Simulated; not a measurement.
# Computed paths: interstitial As in zinc-blende BAs, charge state -1

Defect: interstitial As in zinc-blende BAs, charge state -1. Level of theory: PBE, PAW (plane waves to 420 eV).

64-site cell at the relaxed PBE lattice, one k-point at (0.250, 0.250, 0.250), smearing 0.01 eV, spin-restricted, no finite-size correction. Energies are static. The charge state is imposed; whether it is stable for some Fermi level was not computed. Sites that were not tried may lie lower.

Barriers: single points on a 2×2×2 k-point mesh shifted by half a step at the bands' geometries.

```csv
Route,Start site over the lowest site run (eV),Hop (Å),Forward barrier (eV),Backward barrier (eV),Neighbours at the start,Neighbours at the saddle,Saddle order,"Forward, on the band's own sampling (eV)"
a direct jump of one As atom (a rearrangement that moves the defect's centre by under 1 Å),0.00,1.16,0.38,0.38,"As at 2.20; B at 1.99, B at 2.01 Å","As at 2.17; B at 1.97, B at 1.98 Å","not checked, on a symmetry element",0.43
"a concerted move, in which As travels most",0.00,0.89,0.81,0.81,"As at 2.20; B at 1.97, B at 2.02 Å","As at 2.25, As at 2.45; B at 1.91, 2 B at 2.45 Å","not checked, on a symmetry element",0.82
```

Paths come from CI-NEB runs. Of the routes that converged and passed our checks, the lowest saddle point lies 0.38 eV above the lowest of the sites run (a direct jump of one As atom (a rearrangement that moves the defect's centre by under 1 Å)); other sites and other routes may lie lower. A band can be held on a symmetry element, so unchecked saddle points there may be too high.
